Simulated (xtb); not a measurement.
xtb 6.7.1, GFN2-xTB: Mo(O)(NtBu)(OMe)(Me) (C[O][Mo]([CH3])(=[O])=[N]C(C)(C)C), 25 atoms. The geometry is a generated start, not checked to be a minimum at this level.

| Quantity | Result |
|---|---|
| run flags | --grad |
| method | GFN2-xTB |
| --acc | 1 (default) |
| --etemp (K) | 300 (default) |
| basis functions | 61 |
| valence electrons | 62 |

```xyz
25

Mo     0.6956     1.4412     0.1659
O      0.5539     2.1756     1.6279
N     -0.0838    -0.1103     0.0736
C     -0.7741    -1.2328     0.5843
C     -0.2197    -2.5369    -0.0154
C     -0.6031    -1.2353     2.1152
C     -2.2684    -1.0988     0.2409
H     -0.7436    -3.3993     0.3893
H     -0.3382    -2.5243    -1.0964
H      0.8404    -2.6236     0.2158
H     -1.1895    -2.0256     2.5786
H      0.4498    -1.3745     2.3617
H     -0.9200    -0.2621     2.4981
H     -2.8283    -1.9362     0.6511
H     -2.6459    -0.1661     0.6581
H     -2.3993    -1.0780    -0.8388
O      2.1320     1.5259    -0.8481
C      3.2911     1.3579    -1.5849
H      3.5285     0.2849    -1.6725
H      3.1541     1.7720    -2.5946
H      4.1340     1.8769    -1.1020
C     -0.7468     2.6180    -0.9452
H     -0.3894     3.6541    -1.0310
H     -1.7309     2.6628    -0.4681
H     -0.8985     2.2346    -1.9635
```

Charge 0 and multiplicity 1 are set for this test and not shown to be the ground state.

One run each on 1 thread. Values of broydamp tried: 0.02, 0.05, 0.1, 0.2, 0.4 (default), 0.6, 0.8, 1.

How does the count of SCC iterations change with broydamp, and where is it least?

Fewest SCC iterations, within one of each other: 0.2 with 16, 0.4 (default) with 16. The count rises to 27 at 0.02. All converge to one solution.

```
broydamp       SCC iterations            end
-------------  --------------  -------------
0.02                       27  same solution
0.05                       21  same solution
0.1                        18  same solution
0.2                        16  same solution
0.4 (default)              16  same solution
0.6                        18  same solution
0.8                        18  same solution
1                          18  same solution
```
